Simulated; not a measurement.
The reference is SiTe2 in the CdI2 type structure (space group P-3m1, No. 164; a = 3.748 Å, c = 6.499 Å; a model cell; layered, stacked along the Cartesian z axis).

(Cell as relaxed with PBE-D3(BJ).)

Levels (PAW): PBE-D3(BJ) (420 eV, no SOC); r2SCAN+rVV10 (500 eV, scalar-relativistic without spin-orbit coupling).

Each level relaxes its own structure.

```
base                 PBE-D3(BJ)  r2SCAN+rVV10
-------------------  ----------  ------------
volume per atom        26.36 Å³      27.94 Å³
lattice parameter a     3.748 Å       3.786 Å
band gap                   zero          zero
```

One thing is altered: the layers are restacked (two layers a cell, second shifted by a/√3 one way, start P-3m1; a/√3 is a third of the long diagonal of a hexagonal layer's cell, and shifts in brackets are in units of the in-plane vectors) and relaxed.

| quantity | PBE-D3(BJ) | r2SCAN+rVV10 |
|---|---|---|
| energy relative to the base (σ→0) (to 0.01 eV only: unlike meshes or grids) | +0.02 eV/atom | +0.02 eV/atom |
| shortest interatomic distance | 2.707 Å | 2.712 Å |
| band gap | zero | zero |

PBE-D3(BJ)'s shortest interatomic distance lies 0.005 Å below r2SCAN+rVV10's (0.2 %); the two agree on the energy relative to the base and band gap. Neither level is exact; r2SCAN+rVV10 is the comparison here, not a measurement.

No phonon test of stability was made. All final runs are without spin polarisation.
